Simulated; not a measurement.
A working input for Co₃Tc (Fm-3m, 4 atoms in the cell) (DFT, PBE, plane waves, default PAW files):

Input:
```yaml
crystal:
  lattice:
    - [0.000000, 3.036330, 3.036330]
    - [3.036330, 0.000000, 3.036330]
    - [3.036330, 3.036330, 0.000000]
  atoms:
    - { symbol: Tc, position: [0.000000, 0.000000, 0.000000] }
    - { symbol: Co, position: [0.500000, 0.500000, 0.500000], spin: 3.0 }
    - { symbol: Co, position: [0.250000, 0.250000, 0.250000], spin: 3.0 }
    - { symbol: Co, position: [0.750000, 0.750000, 0.750000], spin: 3.0 }
basis:
  ecutwfc: 500.0
kpoints:
  mp_grid: { grid: [6, 6, 6] }
hamiltonian:
  xc: pbe
  pseudopotentials: { kind: paw }
magnetization:
  spin_polarized: true
scf:
  occupations: { method: cold, width: 0.1 }
output:
  forces: true
  eigenvalues: true
  stress: true
```

The run converged in 26 iterations: free energy E − TS (on the zero of these files) -20774.7730 eV; Fermi level (on the code's own zero) 16.21 eV; pressure -21.63 GPa; size of the cell's spin moment 6.44 μB. Each of these slips is then made, one at a time:

(1)
```diff
-    - { symbol: Co, position: [0.500000, 0.500000, 0.500000], spin: 3.0 }
-    - { symbol: Co, position: [0.250000, 0.250000, 0.250000], spin: 3.0 }
-    - { symbol: Co, position: [0.750000, 0.750000, 0.750000], spin: 3.0 }
+    - { symbol: Co, position: [3.036330, 3.036330, 3.036330], spin: 3.0 }
+    - { symbol: Co, position: [1.518165, 1.518165, 1.518165], spin: 3.0 }
+    - { symbol: Co, position: [4.554495, 4.554495, 4.554495], spin: 3.0 }
```

(2)
```diff
+  convergence: { dr2_threshold: 1.0e+00 eV }
```

Q: What happens in each case?

A: 
(1) Fractional and Cartesian coordinates mixed up. The run ended without a result after 23 iterations.
```
refused after 23 iterations: one_centre_occupation = 5.02e0 (threshold 2.00e0); read on the Co atom at site 1 (counted from 0), in its partial waves of l = 1. The loop had accepted its state. The figure is how many electrons the atom's PAW partial-wave expansion lays in one spin orbital inside its sphere. Of a state that the partial waves describe, [...]
```

(2) A convergence threshold that is too loose. The run converged in 14 iterations without an error; against the sound input the free energy goes up by 22.5 meV/atom, the pressure moves little (-21.63 to -21.59 GPa) and the size of the net moment moves little (1.61 to 1.60 μB/atom).

The starting cell was generated: these elements placed on a structure prototype, without a prior relaxation; it need not be a known phase or ordering of this composition. Its lattice was rescaled by a random factor within 2.5 % of one. The magnetic order is the one reached from the typed start; others were not searched systematically. In the base run, with a pressure of about -22 GPa the cell is away from its equilibrium volume at this level. The program's pressure includes its estimate of the finite-basis (Pulay) stress.

Left out of this page: 2 runs of the series outside the window shown, repeating another row's setting, or not comparable; 1 run of the series stopped by limits of time or memory; 1 run of the series unsound by tests on forces, stress, charge or solver warnings.
